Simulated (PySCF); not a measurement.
PySCF 2.14.0, WB97X/def2-svp, df: C[Si](C)(O[SiH](F)F)O[SiH](Cl)Cl, 19 atoms. The geometry is a generated start, not checked to be a minimum at this level.

* **task**: energy and gradient
* **method**: wb97x
* **basis**: def2-svp
* **two-electron scheme**: density fitting
* **mol.max_memory**: 7000 MB
* **mf.init_guess**: minao (default)
* **mf.DIIS**: CDIIS (default)
* **mf.diis_space**: 8 (default)
* **mf.conv_tol**: 1e-09 (default)
* **basis functions (reference run)**: 214
* **grid points (reference run)**: 1611216

```xyz
19

Si    -2.5080     1.3749    -0.0088
F     -3.5317     0.4698     0.8133
F     -2.9799     1.1110    -1.5064
O     -1.0282     0.8256     0.1904
Si     0.0342    -0.4253     0.1023
C     -0.4468    -1.7631     1.3457
C      0.2147    -0.9189    -1.7156
O      1.4348     0.2209     0.6515
Si     2.7441     1.1367     0.4734
Cl     2.2414     2.9379    -0.2287
Cl     3.9755     0.2130    -0.8057
H     -2.5805     2.7572     0.3599
H     -0.5000    -1.3545     2.3510
H      0.2700    -2.5774     1.3566
H     -1.4209    -2.1785     1.1094
H      0.5106    -0.0617    -2.3171
H     -0.7211    -1.2919    -2.1211
H      0.9667    -1.6900    -1.8503
H      3.3250     1.2142     1.8002
```
Charge 0, spin multiplicity 1.

Differences are taken against the run with mf.grids.level = 8, mf.grids.prune = nwchem_prune (default); no run here is proven converged. Each setting ran once; only counts and results are compared.

Settings tried, all else as in the reference:
- mf.grids.level = 0
- mf.grids.level = 3 (default), mf.grids.prune = treutler_prune
- mf.grids.level = 4
- mf.grids.level = 6
- mf.grids.level = 3 (default), mf.grids.atom_grid = 75×302
- mf.grids.level = 3 (default), mf.grids.atom_grid = 50×194
- mf.grids.level = 3 (default), no pruning
- mf.grids.level = 3 (default)
- mf.grids.level = 1
- mf.grids.level = 3 (default), mf.grids.atom_grid = 35×110
- mf.grids.level = 2
- mf.grids.level = 3 (default), mf.grids.atom_grid = 99×590
- mf.grids.level = 5

Task: Which settings reproduce the reference to 10 meV/atom in energy, 100 meV/Å in forces (largest component)?

Result: Within it: mf.grids.level = 5; mf.grids.level = 3 (default), no pruning; mf.grids.level = 3 (default); mf.grids.level = 3 (default), mf.grids.atom_grid = 99×590; mf.grids.level = 6; mf.grids.level = 3 (default), mf.grids.atom_grid = 75×302; mf.grids.level = 4; mf.grids.level = 2; mf.grids.level = 3 (default), mf.grids.prune = treutler_prune; mf.grids.level = 1; mf.grids.level = 3 (default), mf.grids.atom_grid = 50×194. At the edge (between 0.75 and 1.33 times the tolerance): mf.grids.level = 3 (default), mf.grids.atom_grid = 35×110. Outside: mf.grids.level = 0.

| setting | grid points | energy against the reference | difference in forces (largest component) |
|---|---|---|---|
| the reference | 1611216 | — | — |
| mf.grids.level = 5 | 664744 | +0.0066 meV/atom | 6.4 meV/Å |
| mf.grids.level = 3 (default), no pruning | 430304 | −0.057 meV/atom | 7.7 meV/Å |
| mf.grids.level = 3 (default) | 258688 | −0.058 meV/atom | 7.7 meV/Å |
| mf.grids.level = 3 (default), mf.grids.atom_grid = 99×590 | 604512 | −0.0045 meV/atom | 11 meV/Å |
| mf.grids.level = 6 | 968824 | −0.0059 meV/atom | 12 meV/Å |
| mf.grids.level = 3 (default), mf.grids.atom_grid = 75×302 | 272528 | +0.12 meV/atom | 12 meV/Å |
| mf.grids.level = 4 | 441208 | −0.0011 meV/atom | 14 meV/Å |
| mf.grids.level = 2 | 170288 | +0.17 meV/atom | 16 meV/Å |
| mf.grids.level = 3 (default), mf.grids.prune = treutler_prune | 232472 | −0.29 meV/atom | 19 meV/Å |
| mf.grids.level = 1 | 82968 | −0.54 meV/atom | 56 meV/Å |
| mf.grids.level = 3 (default), mf.grids.atom_grid = 50×194 | 124352 | −0.18 meV/atom | 56 meV/Å |
| mf.grids.level = 3 (default), mf.grids.atom_grid = 35×110 | 54504 | −4.5 meV/atom | 80 meV/Å |
| mf.grids.level = 0 | 19600 | +440 meV/atom | 370 meV/Å |

Total energies are compared; such shifts often cancel in part in energy differences. The gradients leave out the derivatives of the grid weights. The tolerance is a choice made for this comparison.
